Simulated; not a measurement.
Cost and result by functional for the adsorption energy of H on the 1x1 (111) surface of fcc Pd, one in a 2x2 cell, started at the site 'hollow Pd-Pd-Pd over Pd at depth 2.3 Å', in the program (plane waves, PAW). Single points on the PBE structure, on one kind of machine; costs are rough ratios of the slab run's core time (references not counted) to the cheapest single point. r2SCAN's cost holds its higher cutoff (500 against 420 eV). Differences are taken against r2SCAN for comparison alone: no measured value is at hand, so the table doesn't rank accuracy.

Slab: 17 atoms, 6.8 Å thick at the start under the adsorbate (thin: gaps and levels are the slab's own); k 6x6x1, smearing 0.1 eV, dipole-corrected; 8 atoms held, the rest relaxed; symmetry of the start imposed; no spin, no spin-orbit, no U, no dispersion correction. At the end it is bonded to 3 Pd. In PBE this state lies 0.05 eV over the lowest of the starts that converged ('hollow Pd-Pd-Pd over Pd at depth 4.5 Å'). These notes are the PBE run's. Adsorption energies are against ½ H2(g). A negative adsorption energy means that the adsorbate is more stable on the surface than in its reference.

| functional | relative cost | adsorption energy (eV) | less r2SCAN (eV) |
|---|---|---|---|
| RPBE | 1 | -0.40 | 0.24 |
| r2SCAN | 3 | -0.64 | 0.00 |
| PBE (the relaxed run's value) | – | -0.57 | 0.06 |

The values span 0.24 eV, while the single points' costs differ by a factor of roughly 3. Differences are of unrounded values.

The program is a quantum-chemistry and plane-wave code.
